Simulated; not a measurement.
A bare Os wire along [0001], 10 atoms a period, relaxed period 4.023 Å, atoms relaxed at each strain.

```
strain  energy (meV a period)  axial force (nN)
------  ---------------------  ----------------
-0.015                  +44.0             -2.33
+0.015                  +43.1             +2.28
```

Method: PBE (plane waves to 420 eV, PAW). Mesh 1×1×14. No spin polarisation, so a magnetic state wasn't tested. It repeats along c; a and b span vacuum. An idealised model, cut from the bulk lattice. It keeps the symmetry and period of its start, so it need not be a minimum against all distortions. Values not marked SOC lack spin–orbit coupling. Buckling under compression is shut out by symmetry and the short period. Energies are free energies at a Fermi–Dirac width of 0.05 eV, from the unstrained cell.

Largest distance between nuclei across the axis 5.2 Å.

Q: Work out the axial stiffness dF/dε in two ways, and what it means for a modulus.

A: From the forces: (+2.28 − (-2.33))/0.030 = 154 nN. From the energies: (E₊ + E₋)/(ε² c) = 0.0871 eV/(0.015² × 4.023 Å) = 96.2 eV/Å = 154 nN. The two agree to within 1 %. A modulus needs an area, which is a convention at this size: a disc as wide as the nuclei (5.2 Å) gives 725 GPa, one 2.5 Å wider 331 GPa.
